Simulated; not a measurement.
Consider CdS in the zinc blende structure (space group F-43m, No. 216; a = 5.824 Å). Axes: x, y, z lie along the cube axes.

Modification: a pure shear with ε_xy = ε_yx = 0.0143; the atoms relax in the strained cell.

The values are results of PBEsol (PAW; 420 eV plane waves; no spin-orbit coupling), not measurements.

Give the band edges at the high-symmetry points of the new zone, measured from its valence-band maximum.


```json
[
 {"point": "Γ", "valence edge (eV)": "0.00", "conduction edge (eV)": "0.95"},
 {"point": "X", "valence edge (eV)": "-1.85", "conduction edge (eV)": "3.27"},
 {"point": "F₂", "valence edge (eV)": "-1.70", "conduction edge (eV)": "3.87"},
 {"point": "Σ₀", "valence edge (eV)": "-1.70", "conduction edge (eV)": "3.87"},
 {"point": "Y₀", "valence edge (eV)": "-1.53", "conduction edge (eV)": "4.22"},
 {"point": "U₀", "valence edge (eV)": "-1.53", "conduction edge (eV)": "4.22"},
 {"point": "R", "valence edge (eV)": "-0.81", "conduction edge (eV)": "2.75"},
 {"point": "W", "valence edge (eV)": "-2.29", "conduction edge (eV)": "5.23"},
 {"point": "S", "valence edge (eV)": "-0.74", "conduction edge (eV)": "2.92"},
 {"point": "T", "valence edge (eV)": "-1.98", "conduction edge (eV)": "3.33"}
]
```

The gap is 0.95 eV, direct at Γ.

No phonon test of stability was made. k-point labels follow each cell's own Brillouin zone.
